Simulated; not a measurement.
Consider interstitial Cu in LaCl3 (P6_3/m), charge state +1. The step: one Cu atom jumps by itself; the atom moves 2.28 Å along (0.13, -0.04, 0.45) of the unit cell; the moving atom starts with neighbours 2 Cl at 2.20, Cl at 2.62, Cl at 2.81 Å and ends with 2 Cl at 2.20, Cl at 2.62, Cl at 2.81 Å. A PBE band (plane-wave PAW, the Γ point alone, 64 host sites, 75 SCF runs with any check of the saddle's order, static, no finite-size correction) gives a forward barrier of 0.27 eV. The program found a first-order saddle point. The charge state is imposed; whether it is stable for some Fermi level was not computed. Sites that were not tried may lie lower.

Single points at the band's start and saddle point can refine it. Rough cost of one point, in units of the band's mean SCF on the same machine:

```json
[
 {"Level": "PBE, a 2×2×2 k-point mesh shifted by half a step along c", "Cost of one point": "about 8"},
 {"Level": "r2SCAN at 500 eV, the Γ point alone", "Cost of one point": "about 3"},
 {"Level": "HSE06, Γ point alone", "Cost of one point": "about 20"}
]
```

### Question
Which of these move the barrier by more than 0.1 eV, and how far does each move it?

### Answer
Not one does. PBE, a 2×2×2 k-point mesh shifted by half a step along c: 0.00 eV; r2SCAN at 500 eV, the Γ point alone: -0.02 eV; HSE06, Γ point alone: -0.06 eV. Each functional is compared with PBE at the same k-points.

The program is a code for electronic structure.
